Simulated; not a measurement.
Base system: GeSe in the GeS type structure (space group Pnma, No. 62; a = 10.9614 Å, b = 3.8757 Å, c = 4.4321 Å; layered, stacked along the Cartesian x axis).

Structures relaxed with PBE-D3(BJ) (PAW; 420 eV plane waves; no spin-orbit coupling).

Base:

Simulated powder pattern, Co Kα, λ = 1.79026 Å (kinematic, ideal powder, no thermal factors, no anomalous dispersion; the 10 strongest lines at most, above 2 %, up to 2θ = 90°):

```
2θ (°)  I/Imax (%)    hkl
------  ----------  -----
30.11           18  (201)
35.73           12  (011)
37.02          100  (111)
38.13           43  (400)
46.24           25  (311)
55.02           17  (020)
56.38           12  (302)
59.09           10  (212)
61.43           29  (511)
68.91           16  (420)
```

The change: Rh takes the place of Ge on all its sites, then cell and atoms are relaxed.

After the change:

Simulated powder pattern, Co Kα, λ = 1.79026 Å (kinematic, ideal powder, no thermal factors, no anomalous dispersion; the 10 strongest lines at most, above 2 %, up to 2θ = 90°):

| 2θ (°) | d (Å) | I/Imax (%) | hkl |
|---|---|---|---|
| 40.92 | 2.561 | 100 | (011) |
| 42.34 | 2.479 | 60 | (111) |
| 42.58 | 2.466 | 50 | (400) |
| 51.13 | 2.074 | 19 | (401) |
| 52.60 | 2.020 | 33 | (311) |
| 53.07 | 2.004 | 28 | (410) |
| 56.77 | 1.883 | 26 | (102) |
| 60.53 | 1.776 | 39 | (411) |
| 62.74 | 1.719 | 25 | (020) |
| 65.40 | 1.657 | 21 | (302) |

The indices refer to each structure's own conventional cell; one index is shown for lines that coincide.

Whether these cells are dynamically stable was not tested. As relaxed here, RhSe is a hypothetical phase, not in the database extracts checked. All final runs are without spin polarisation. The program warned that a D3 coordination switch lies within reach, so dispersion energies are less smooth here.
